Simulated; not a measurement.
```yaml
crystal:
  lattice:
    - [3.15936, 0.00000, 0.00000]
    - [-1.57968, 2.73608, 0.00000]
    - [0.00000, 0.00000, 32.18100]
  atoms:
    - { symbol: S, position: [0.66667, 0.33333, 0.26925] }
    - { symbol: W, position: [0.33333, 0.66667, 0.31823] }
    - { symbol: S, position: [0.66667, 0.33333, 0.36734] }
    - { symbol: In, position: [0.33333, 0.66667, 0.46648] }
    - { symbol: In, position: [0.00000, 0.00000, 0.55669] }
    - { symbol: In, position: [0.66667, 0.33333, 0.64591] }
    - { symbol: In, position: [0.33333, 0.66667, 0.73682] }
```

Computed with PBE+D3(BJ) (plane waves to 420 eV, PAW). Spin–orbit coupling is left out; with elements this heavy it can move edges by tenths of an eV. Its k-point mesh 15×15×1, Fermi–Dirac width 0.05 eV. A dipole correction is on.

### Question
Name the layers and their stacking, and give its binding and band alignment.

### Answer
In-slab (1×1) on WS2 (1×1), started at antiparallel, shifted by (1/3,2/3) (WS2 trigonal-prismatic (1H); facing atoms over hollows or bridges; layers strained to one cell); relaxed from a spacing of 2.9 Å with the registry held by symmetry, so it need not be a minimum against sliding, and another start can end elsewhere.
The step of the vacuum level across the stack (top less bottom) is -0.43 eV, the in-plane strain of In-slab against the same thin slab relaxed alone is -4.6 % and the interaction energy of the frozen layers comes out as -31.8 meV/Å². The interaction energy without the D3 term at this geometry comes out as +3.0 meV/Å² and the work functions of the lower and upper faces is 4.31 and 3.89 eV. The electron and hole barriers of WS2, by shifting the isolated sheet's edges rigidly with the potential inside it comes out as 0.54 and 1.39 eV and the work function of the free In-slab face is 3.87 eV. The electron barrier by the Schottky–Mott rule, from the layers frozen as in the stack is 0.12 eV.
